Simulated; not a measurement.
Start from BaZrO₃ in the cubic perovskite structure (space group Pm-3m, No. 221; a = 4.2051 Å).

The other end (x = 1) is ZrBeO3 in the cubic perovskite structure (space group Pm-3m, No. 221; a hypothetical phase, not in the database extracts checked): 13.45 Å³/atom, gap zero; this end may not be an ambient phase.

Calculations: unnamed code, r2SCAN, PAW, cutoff 500 eV, scalar-relativistic without spin-orbit coupling.

Base values:

The band gap is 3.73 eV and the shortest interatomic distance is 3.973 bohr.

Now apply this change: Be replaces 50.0 % of the Ba, ordered in a cell of 10 atoms (starting symmetry P4/mmm) and relaxed within that symmetry. The structure is hypothetical: symmetry holds Be at the centre of the Ba cage, 2.91 Å from the nearest O, far beyond a normal Be–O bond.

Tabulated Pauling electronegativity and covalent radius: Ba 0.89, 2.15 Å; Be 1.57, 0.96 Å.

Starting cell:

```yaml
crystal:
  lattice:
    - [-4.13681, 0.00000, 0.00000]
    - [0.00000, -4.13681, -4.13681]
    - [0.00000, -4.13681, 4.13681]
  atoms:
    - { symbol: Be, position: [0.00000, 0.00000, 0.00000] }
    - { symbol: Ba, position: [0.00000, 0.50000, 0.50000] }
    - { symbol: Zr, position: [0.50000, 0.50000, 0.00000] }
    - { symbol: Zr, position: [0.50000, 0.00000, 0.50000] }
    - { symbol: O, position: [0.50000, 0.75000, 0.25000] }
    - { symbol: O, position: [0.50000, 0.25000, 0.75000] }
    - { symbol: O, position: [0.00000, 0.50000, 0.00000] }
    - { symbol: O, position: [0.00000, 0.00000, 0.50000] }
    - { symbol: O, position: [0.50000, 0.75000, 0.75000] }
    - { symbol: O, position: [0.50000, 0.25000, 0.25000] }
```

**Question.** Estimate the effect on the band gap.

**Answer.** The band gap drops by 3.05 eV, from 3.73 eV to 0.68 eV.

**Question.** What happens to the gap character?

**Answer.** The gap character (in this cell's own zone, which can be folded) comes out as indirect, A → Γ.

**Question.** What does the calculation give for the shortest interatomic distance after the change?

**Answer.** The shortest interatomic distance shrinks by 0.066 bohr (3.973 bohr → 3.907 bohr).

A case with no gap was solved on a k-mesh chosen for an insulator, which is coarse for it. Each cell is one ordered arrangement of few atoms, which overstates ordering effects compared with a random alloy. Stability against distortions was not tested. All final runs are without spin polarisation. The zero or small gap of ZrBeO3 can change with the level of theory. Labels are those of the standard path for the cell's own space group.
